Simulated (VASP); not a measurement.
## InP: stress against strain

InP (zinc blende, F-43m, 24.741 Å³/atom and stress up to 0.01 GPa in the relaxed cell, cube axes along x, y and z) under an equal strain ε along x and y, with z held. LDA in VASP (plane waves, PAW), 480 eV, 10×10×10 Γ-centred mesh, Gaussian smearing 0.05 eV; ions are relaxed, or left where forces stay under 0.02 eV/Å, within the symmetry of each cell. Stress is positive for a compressed cell.

Here s stands for strain and y for stress xx.

| strain (%) | stress xx (GPa) |
|---|---|
| -1.50 | 2.52 |
| -1.00 | 1.64 |
| -0.50 | 0.80 |
| 0.00 | 0.00 |
| 0.50 | -0.77 |
| 1.00 | -1.51 |
| 1.50 | -2.21 |
| 3.00 | ? |

**Question.** Using a straight line, estimate the missing y at s = 3.00 from the other rows, showing the fit.

**Answer.** Means: s 0, y 0.067. About the means, the sum of products is -11.030 and the sum of squares of s is 7.0000; the slope is their ratio. Least squares gives y = 0.067 - 1.5757·s. Residuals (row less fit): 0.089, -0.003, -0.055, -0.067, -0.049, -0.001, 0.087; standard error 0.071 (degrees of freedom: 5). The slope gives the elastic constants C11 + C12 = 158 ± 3 GPa (± standard error of the fit, which holds the terms cut off). At the withheld row, y = 0.067 - 1.5757 × 3.0 = -4.660 GPa. The calculation gives -4.12 GPa, 0.540 GPa above the prediction (8.1 % of the range of y in the table). The row lies outside the fitted rows, so this is an extrapolation. From the scatter of the fitted rows alone, a prediction at this place has a standard error of 0.111 GPa, so the miss is 4.9 times that.

A polynomial of degree 2 through the 12 other runs of the series gives -4.09 there, so most of the miss is curvature that the fit leaves out. Rows are the converged runs of the series near zero and its far end, less any whose ions stayed unrelaxed beside relaxed ones; series whose fitted rows scatter by over a few per cent of the range, as at a crossing or softening among them, aren't shown in this form. Most that stay on the fit to the last digits aren't either.
